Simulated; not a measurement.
We consider LaN (model structure, started from the zincblende type, F-43m, No. 216, 2 atoms in the cell), described by PBE0 form with 20 % exact exchange (PAW).

Settings: plane-wave cutoff 460 eV, 8×8×8 k mesh, Fermi–Dirac smearing 0.01 eV, scalar-relativistic PAW data made under PBE.

Cell (relaxed with PBEsol):

Space group F-43m (No. 216); a = b = c = 5.5465 Å, α = β = γ = 90.00°

```
atom  site  symmetry       x       y       z
----  ----  --------  ------  ------  ------
N       4c      -43m  0.2500  0.2500  0.2500
La      4a      -43m  0.0000  0.0000  0.0000
```
(The calculation used a cell of 2 atoms; values per cell refer to that cell.)

### Question
Predict the band gap, smallest direct gap on the k points sampled and direct gap at Γ.

### Answer

- band gap = 2.54 eV (on the SCF k mesh)
- smallest direct gap on the k points sampled = 3.63 eV
- direct gap at Γ = 4.82 eV

Note: the relaxation could raise the start's symmetry but not lower it, so the cell can be a saddle point; cell and atoms aren't relaxed at this level (pressure 2.6 GPa).

Spin–orbit coupling is not included.

Static lattice: no zero-point or thermal effects.

A model structure was made by putting elements into a prototype or built by hand; it is no filed structure, need not be a known phase, and can be a saddle point held by its symmetry.

The program is a quantum-chemistry and plane-wave code.
